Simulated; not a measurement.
System: ZrSeS (P3m1, No. 156; start mp-1215215). Method: HSE06 (PAW).

Settings: plane-wave cutoff 460 eV, 9×9×4 k mesh (along the axes of the cell as run), Fermi–Dirac smearing 0.01 eV, scalar-relativistic PAW data made under PBE.

Cell (relaxed with PBE-D3(BJ)):

```cif
data_SSeZr
_chemical_formula_sum 'Zr1 Se1 S1'
_space_group_name_H-M_alt 'P3m1'
_space_group_IT_number 156
_space_group_name_Hall 'P 3 -2"'
_cell_length_a 3.68545
_cell_length_b 3.68545
_cell_length_c 5.88674
_cell_angle_alpha 90.000
_cell_angle_beta 90.000
_cell_angle_gamma 120.000
loop_
_atom_site_label
_atom_site_type_symbol
_atom_site_symmetry_multiplicity
_atom_site_Wyckoff_symbol
_atom_site_fract_x
_atom_site_fract_y
_atom_site_fract_z
_atom_site_occupancy
Zr1 Zr 1 a 0.00000 0.00000 0.01359 1
Se1 Se 1 c 0.66667 0.33333 0.73379 1
S1 S 1 b 0.33333 0.66667 0.25262 1
```

Give the computed band gap and smallest direct gap on the k points sampled.


* **band gap**: 1.09 eV
* **smallest direct gap on the k points sampled**: 1.98 eV

Note: cell and atoms aren't relaxed at this level (largest force 0.34 eV/Å, pressure 1.6 GPa); the spacing of the layers is that of PBE-D3(BJ), which includes dispersion.

Spin–orbit coupling is not included.

The result took about 5 core-minutes (a rough figure).

A start named mp-… is a Materials Project structure, which can be a computed phase never made.
